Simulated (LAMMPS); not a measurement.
Size series of Si (diamond structure), periodic wires along [110], about 12, 20 and 30 Å thick in the order of the table, with the atoms counted in a repeat length of roughly 30 Å, heated in steps at 2.5e+12 K/s, fast enough to overshoot.

All values are model results, not measurements: classical MD, pair style tersoff/mod, file Si.tersoff.mod (LAMMPS).

| atoms | melting temperature |
|---|---|
| 136 | no sharp melting point: crystal order fades gradually and is lost well below the larger wires' melting temperature |
| 472 | about 1800 K (steps of 51 K) |
| 1048 | about 1800 K (steps of 51 K) |
